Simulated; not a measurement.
# TiAl (0 0 1) on tetragonal HfO2 (0 0 1), 1 Mg on Hf sites of the substrate and one O taken out at each interface (film strained to the substrate, started from cuts of the bulks and a machine-learned relaxation; slabs Mg2Hf28O58 and Al24Ti16, which can lie off the formulas)

A periodic stack without vacuum, TiAl (0 0 1) on tetragonal HfO2 (0 0 1), 1 Mg on Hf sites of the substrate and one O taken out at each interface (film strained to the substrate, started from cuts of the bulks and a machine-learned relaxation; slabs Mg2Hf28O58 and Al24Ti16, which can lie off the formulas): substrate slab Mg2Hf28O58, film Al24Ti16, surface cells [[-2, 1], [-1, -2]] and [[-2, 2], [-2, -2]], film strained by +0.9 and +0.9 %, outermost planes O/O and Al/Al as cut, which need not be the usual terminations and can put a slab off its formula.

The start was prepared with a machine-learned potential, and the result is one local minimum, with the in-plane cell held and forces under 0.04 eV/Å; the film can end far from its bulk form.

These are PBE (plane waves to 420 eV, PAW) values and carry that method's errors. Scalar-relativistic, without spin–orbit coupling; the runs are not spin-polarised; PBE gaps are too small against experiment. Its k-point mesh 3×3×1, Fermi–Dirac width 0.05 eV.

* **interface area**: 65.0 Å²
* **period**: 26.69 Å
* **heights between the nearest atoms of the two slabs at the two interfaces**: 1.43 and 1.74 Å
* **Al–Hf contacts across the interfaces within 1.22 times the sum of covalent radii**: 24, mean 3.34 Å
* **Al–O contacts across the interfaces within 1.22 times the sum of covalent radii**: 9, mean 1.86 Å
* **Al–Mg contacts across the interfaces within 1.22 times the sum of covalent radii**: 2, mean 3.06 Å

```xyz
128
Lattice="8.0561 -0.0014 -0.2383 -0.0016 8.0590 -0.1007 -2.4167 -1.1456 26.7920" Properties=species:S:1:pos:R:3 pbc="T T T"
Mg     3.6098     4.3180     1.6699
Hf     5.4690     1.1173     1.6996
Hf     0.2502     2.9330     1.7133
Hf     1.9313     7.7362     1.7566
Hf     6.7250     5.9547     1.7364
Hf     4.5141     6.6094     4.2111
Hf     6.1995     3.3380     4.3078
Hf     1.3579     5.1427     4.1493
Hf     3.0503     1.9779     4.1346
Hf    -0.2339     0.2407     4.4809
O      6.3295     2.6866     0.6315
O     -0.0675     4.8191     0.8138
O      0.7254     1.0884     0.8866
O      6.2223     7.5211     0.5520
O      2.7548     6.1833     3.0986
O      4.6398     2.7188     3.0885
O     -0.4597     4.3700     3.3909
O      1.3985     0.9734     3.5108
O      6.0230     7.6126     3.1874
O      5.2420     4.9610     5.2161
O      6.7617     1.6642     5.3829
O      2.1353     3.5364     5.1693
O      3.7713     0.3278     5.1139
O      0.3828     6.5384     5.3642
O      5.0948     5.2731     2.6056
O      7.1112     1.8495     2.8577
O      1.9952     3.5602     2.6080
O      3.6314     0.5596     2.3582
O      0.3355     6.8291     2.7548
Hf     3.4495     4.2151     6.7942
Hf     5.0584     0.9211     6.8254
Hf     0.2149     2.4215     7.1700
Hf     1.8053     7.2904     6.9773
Hf     6.6461     5.6597     6.8167
Hf     4.5610     6.0428     9.5730
Hf     6.1986     2.8318     9.5937
Hf     1.3386     4.6402     9.6016
Hf     3.0059     1.2421     9.6608
Hf    -0.3898    -0.2561     9.7125
O      2.8666     5.9210     5.7845
O      4.4129     2.6248     5.8731
O     -0.4978     4.0246     6.1263
O      1.1063     0.8875     6.1259
O      5.9129     7.2895     5.8784
O      2.8411     5.6235     8.5044
O      4.5204     2.1985     8.6430
O     -0.3884     3.8099     8.7855
O      1.2421     0.6725     8.7770
O      6.0167     7.0021     8.5159
O      5.4304     4.4891    10.6124
O      7.3266     1.4573    10.5727
O      2.3886     3.0753    10.4401
O      3.8680    -0.3203    10.6770
O      0.8271     6.4732    10.5375
O      5.1675     4.7097     7.8887
O      6.8201     1.3907     7.9840
O      1.9479     3.3221     7.8435
O      3.5381     0.0336     7.8712
O      0.3239     6.3329     8.0090
Hf     3.7808     3.6690    11.9865
Hf     5.3347     0.2365    12.4526
Hf     0.5635     2.3160    12.3959
Hf     2.1421     7.0810    12.1297
Hf     6.9550     5.3082    12.2962
Mg     5.1118     5.6955    14.8960
Hf     6.1753     2.6692    14.5848
Hf     1.4607     4.6794    14.8377
Hf     3.3204     0.0610    15.3201
Hf    -0.1129    -0.2420    15.1555
O      3.0550     5.3972    11.1988
O      4.7789     1.9960    11.3515
O     -0.0305     3.9566    11.3320
O      1.7798     0.8819    11.5671
O      6.3441     6.9335    11.1156
O      4.6283     1.4067    14.1673
O     -0.2915     3.6965    13.9132
O      1.6047     0.2774    14.1969
O      6.4064     6.8059    13.7467
O      5.6094     4.0241    15.8968
O     -0.7328     1.5397    16.0459
O      1.5778     3.3424    16.1647
O      3.1291    -2.1755    15.6336
O      0.1050     5.8742    15.8849
O      5.2784     4.3338    13.2621
O      7.1398     1.1913    13.1739
O      2.2443     3.3924    13.2608
O      3.8681    -0.9047    13.3550
O      0.7727     6.0211    13.2084
Al     5.5774     3.8214    17.6841
Al     1.5948     3.6669    17.9080
Al     3.6256     1.7205    17.7561
Al     5.5129    -0.3224    17.5298
Al    -0.4546     1.7161    17.8849
Al     1.6259    -0.1054    17.7873
Al     3.4393     5.8699    17.5624
Al    -0.3084     5.8497    17.7213
Ti     5.6505     1.7555    19.5879
Ti     1.6570     1.7733    19.8184
Ti     3.6683    -0.2583    19.7520
Ti     5.6307     5.8365    19.5052
Ti    -0.4139    -0.2422    19.7708
Ti     1.6510     5.8378    19.6765
Ti     3.6851     3.8234    19.5954
Ti    -0.4226     3.8146    19.7187
Al     5.7014     3.8282    21.5850
Al     1.7155     3.8405    21.6718
Al     3.7500     1.8303    21.6797
Al     5.7225    -0.2110    21.6441
Al    -0.3591     1.8118    21.7555
Al     1.6952    -0.2156    21.7413
Al     3.7332     5.8252    21.6298
Al    -0.3477     5.8407    21.7043
Ti     5.8135     1.8435    23.7213
Ti     1.7357     1.8553    23.6055
Ti     3.7792    -0.1712    23.7112
Ti     5.7898     5.8490    23.6543
Ti    -0.2592    -0.1771    23.7303
Ti     1.7348     5.8540    23.5974
Ti     3.7753     3.8478    23.7480
Ti    -0.2583     3.8551    23.6823
Al     5.8749     3.8650    25.5711
Al     1.7896     3.8694    25.6471
Al     3.7210     1.7878    25.6290
Al     6.0220    -0.1781    25.6034
Al    -0.0809     1.9139    25.6878
Al     1.6773    -0.1426    25.6302
Al     3.7348     5.9966    25.5266
Al    -0.0991     5.8211    25.7063
```
